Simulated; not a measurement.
## Rh: response to strain

Start from Rh in the fcc (Cu type) structure (space group Fm-3m, No. 225; relaxed with 0.1 eV smearing).

```xyz
1
Lattice="0.0000 1.9160 1.9160 1.9160 0.0000 1.9160 1.9160 1.9160 0.0000" Properties=species:S:1:pos:R:3 pbc="T T T"
Rh     0.0000     0.0000     0.0000
```

Cartesian axes are those of the cell as printed.

Strains are applied to the cell and any free atomic positions relax.

The values are results of PBE/PAW, without spin-orbit coupling, not measurements.

Candidates:
(a) isotropic strain +4.03 %
(b) isotropic strain −0.79 %
(c) tensor shear ε_yz = +0.42 %

Notes on the quantities. energy relative to the base: free energy F.

Problem. Order them by energy relative to the base, lowest first.

Solution. (c) tensor shear ε_yz = +0.42 % (+0.6 meV/atom), (b) isotropic strain −0.79 % (+6.5 meV/atom), (a) isotropic strain +4.03 % (+138 meV/atom)

No phonon test of stability was made. The final runs are not spin-polarised. Rh lies near a magnetic instability that expansion can trigger; it was not tested.
